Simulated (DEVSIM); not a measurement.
Structure: TiN/La2O3/SiO2/n-Si capacitor, at 300 K.

| layer (left to right) | material | thickness (nm) | Nd (cm⁻³) |
|---|---|---|---|
| 1 | La2O3 | 17.0 | - |
| 2 | SiO2 | 0.670 | - |
| 3 | Si | 8900 | 4.2e15 |

Metal gate on the left, work function 4.7 eV. Fixed charge at the semiconductor interface 2.2e11 cm⁻² (in units of +e); no interface traps.

This is a model device: material constants are rounded textbook-type values typed into the input, and sizes, dopings and lifetimes were drawn at random. Values at 300 K.

| parameter | La2O3 | SiO2 | Si |
|---|---|---|---|
| gap (eV) | 5.8 | 9 | 1.124 |
| affinity (eV) | 1.8 | 0.9 | 4.05 |
| permittivity | 27 | 3.9 | 11.7 |
| Nc (cm⁻³) | - | - | 2.86e19 |
| Nv (cm⁻³) | - | - | 3.1e19 |

Model (solved in DEVSIM): 1D Poisson equation in equilibrium, Boltzmann statistics, complete ionisation; no quantum confinement or tunnelling. Metal contacts follow the ideal Schottky-Mott rule: no Fermi-level pinning, no interface dipoles.

### Question
Tabulate band edges, carrier densities and field at -0.1 V on the gate.

### Answer
Energies count from the Fermi level of the right contact; mesh points crowd at the junctions.

```csv
x (μm),Ec (eV),Ev (eV),n (cm⁻³),p (cm⁻³),field (V/cm)
0.000,3.000,-2.800,< 1e2,< 1e2,-25000
0.001798,2.995,-2.804,< 1e2,< 1e2,-25000
0.005778,2.986,-2.814,< 1e2,< 1e2,-25000
0.01235,2.969,-2.831,< 1e2,< 1e2,-25000
0.01637,2.959,-2.841,< 1e2,< 1e2,-25000
0.01733,3.852,-5.148,< 1e2,< 1e2,-170000
0.01831,0.694,-0.430,6.2e7,1.9e12,-24000
0.02304,0.683,-0.441,9.6e7,1.2e12,-24000
0.03339,0.659,-0.465,2.4e8,4.8e11,-23000
0.06162,0.597,-0.527,2.7e9,4.3e10,-21000
0.1330,0.463,-0.661,4.8e11,2.4e8,-16000
0.4389,0.235,-0.889,3.2e15,36000,-1100
1.145,0.228,-0.896,4.2e15,28000,≈ 0
2.932,0.228,-0.896,4.2e15,28000,≈ 0
7.011,0.228,-0.896,4.2e15,28000,≈ 0
8.205,0.228,-0.896,4.2e15,28000,≈ 0
8.643,0.228,-0.896,4.2e15,28000,≈ 0
8.815,0.228,-0.896,4.2e15,28000,≈ 0
8.890,0.228,-0.896,4.2e15,28000,≈ 0
8.908,0.228,-0.896,4.2e15,28000,≈ 0
8.915,0.228,-0.896,4.2e15,28000,≈ 0
8.918,0.228,-0.896,4.2e15,28000,≈ 0
```
